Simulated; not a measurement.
InN (zinc blende; a metastable form), crystal, 64 atoms, at several temperatures near zero pressure, 2.3 to 2.6 ps sampled at each; residual pressures blur the volumes. The numbers are results of PBE (plane waves, PAW), not measurements. Each row is a separate MD run. k-points: Γ only; no spin polarisation or spin-orbit coupling. On one frame of each DFT run, denser k-meshes moved the pressure by -0.52 to -0.50 GPa and the forces by up to 0.05 eV/Å rms. Nuclei are classical. E is the internal energy, ions' kinetic energy included. At 945 K an open crystal may lose its volatile element, which a periodic cell can't. Block errors of the runs reach ±2 K and ±0.02 GPa; they miss slow fluctuations and the cell's size. Runs that failed, or whose walks weren't shown free of jumps between electronic states, aren't listed. In preparation the cell's shape was held.

```csv
T (K),P (GPa),V (Å³/atom),E − E(first row) (meV/atom),first peak of g(In-N) (Å),its height
403,-0.20,16.32,0,2.19,12.7
713,-0.20,16.44,?,2.19,?
945,0.00,16.50,144,2.19,8.4
```

Problem. Fit E, 1/h² linearly in T on the other rows and predict the withheld entries (an interpolation); show the fit.

Solution. 
- Internal energy (meV/atom): the line through the two other rows gives E = -107.1 + 0.266 × T, so 82 at T = 713. The run gave 82, 0 below the line (0 % of the span of this column). The slope is a heat capacity of 3.1 k_B per atom (3 in the classical harmonic limit). It holds the electrons' thermal excitation too: their TS reaches 4.7 meV/atom, which so few k-points sample coarsely.
- Height h of the first peak: the line through the two other rows gives 1/h² = 0.0002723 + 1.47e-5 × T, so 9.6 at T = 713. The run gave 9.4, 0.2 below the line (6 % of the span of this column). The peak's width squared grows about as T for classical harmonic bonds, and its height falls as one over the width; the bins of 0.04 Å flatten the sharpest peaks a little.
